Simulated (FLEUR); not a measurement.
A self-consistent single point of SrPd2 (Fd-3m, 6 atoms in the cell) with FLEUR.

Method of the run: PBEsol, all-electron FLAPW (FLEUR), scalar-relativistic valence in FLEUR.

The change in words: lattice scaled by 0.98. Reference geometry:
```
CELL_PARAMETERS angstrom
      0.00000     3.93562     3.93562
      3.93562     0.00000     3.93562
      3.93562     3.93562     0.00000
ATOMIC_POSITIONS crystal
  Sr 0.75000 0.75000 0.75000
  Sr 0.50000 0.50000 0.50000
  Pd 0.12500 0.62500 0.12500
  Pd 0.12500 0.12500 0.12500
  Pd 0.62500 0.12500 0.12500
  Pd 0.12500 0.12500 0.62500
```

Reference input (self-consistent single point, DFT, PBEsol, all-electron FLAPW (FLEUR), scalar-relativistic valence): Kmax = 4.1 1/bohr; GmaxXC = 14.3 1/bohr; xcFunctional = PBEs; jspins = 1; l_soc = F; mode = gauss; fermiSmearingEnergy = 0.00499791 Htr; mesh (inpgen div1-3) = 7 7 7; inpgen gamma flag = false; Gmax = 14.3 1/bohr; numbands = 0; maxIterBroyd = 15. This run's input differs from it in these lines:

```diff
@@ -3,5 +3,5 @@
 &input film=f /
--0.0000000000 3.9356250000 3.9356250000
-3.9356250000 -0.0000000000 3.9356250000
-3.9356250000 3.9356250000 -0.0000000000
+0.0000000000 3.8569120000 3.8569120000
+3.8569120000 0.0000000000 3.8569120000
+3.8569120000 3.8569120000 0.0000000000
 1.8897261246
@@ -48,5 +48,5 @@
          <bravaisMatrix>
-            <row-1>    0.0000000000000000     7.4372533791288742     7.4372533791288742</row-1>
-            <row-2>    7.4372533791288742     0.0000000000000000     7.4372533791288742</row-2>
-            <row-3>    7.4372533791288742     7.4372533791288742     0.0000000000000000</row-3>
+            <row-1>    0.0000000000000000     7.2885073666832350     7.2885073666832350</row-1>
+            <row-2>    7.2885073666832350     0.0000000000000000     7.2885073666832350</row-2>
+            <row-3>    7.2885073666832350     7.2885073666832350     0.0000000000000000</row-3>
          </bravaisMatrix>
```

Output, abridged:

```
 Iteration:     1   Distance:       9.93536398 me/bohr^3
 Iteration:     2   Distance:       8.16124761 me/bohr^3
 Iteration:     3   Distance:       3.27202117 me/bohr^3
 Iteration:     4   Distance:       1.96329751 me/bohr^3
 Iteration:     5   Distance:       1.90263477 me/bohr^3
   [... 7 lines left out ...]
 Iteration:    13   Distance:       0.00015419 me/bohr^3
 Iteration:    14   Distance:       0.00008181 me/bohr^3
 Iteration:    15   Distance:       0.00001011 me/bohr^3
 Iteration:    16   Distance:       0.00000821 me/bohr^3
 Run finished successfully
 Stop message:
   Structural relaxation: Done

[file out, last iteration]
             iter=     17
[...]
          total density-effective poten   -4.3392058034E+04
          total charge density-energy d   -7.7372376506E+02
 Updated energy parameters for spin:           1
[...]
 fermi energy and band-weighting factors:
   [... 5 lines left out ...]

[...]
FERMIE:
          first approx. to ef    (T=0)  :   0.376806 htr   (energy of the highest occ. eigenvalue)
          number of occ. states  (T=0)  :        835
          first approx. to seigv (T=0)  : -29.559230 htr
          sum of weights of occ. states :  42.017493
          sum of semicore charge        :   0.000000 e
          fermi energy=   0.37639 har   work function= -10.24209 ev
          number of valence electrons=  84.00000
   [... lines left out ...]
          total moment                 =     0.00000
 Direct bandgap for spin            1 :    1.4809107998280280E-002  Htr
 ---->    free energy=                    -26534.4826797576 htr
   [... lines left out ...]
      extrapolation for T->0
 ---->    total electron energy=          -26534.4826797576 htr
 ***** TOTAL FORCES ON ATOMS *****
 TOTAL FORCE FOR ATOM TYPE=  1  X= -5.466   Y= -5.466   Z= -5.466
                       FX_TOT= 0.000000 FY_TOT= 0.000000 FZ_TOT= 0.000000
 TOTAL FORCE FOR ATOM TYPE=  2  X=  3.644   Y=  0.000   Z=  3.644
                       FX_TOT= 0.000000 FY_TOT= 0.000000 FZ_TOT= 0.000000
 Structural relaxation: Done
```

The run converged in 16 iterations. FLEUR gives forces in its relaxation mode, with a further iteration, so its stop message speaks of a relaxation. Against the reference run the total energy falls only slightly, by roughly 0.01 eV per cell, which is no more than the rounding step of the totals compared.

The starting cell comes from a database of computed structures (which also holds hypothetical and non-ambient phases and stackings), without a prior relaxation at this level. For this run, on top of that: lattice scaled by 0.98. Spin polarisation is off. Values depend on the basis (sphere radii, cutoffs, local orbitals), which need not be converged. The log's line on a gap gives a spacing of levels on this mesh, which the program prints for metals too.

Cost on one core of a shared machine: roughly 2 min.
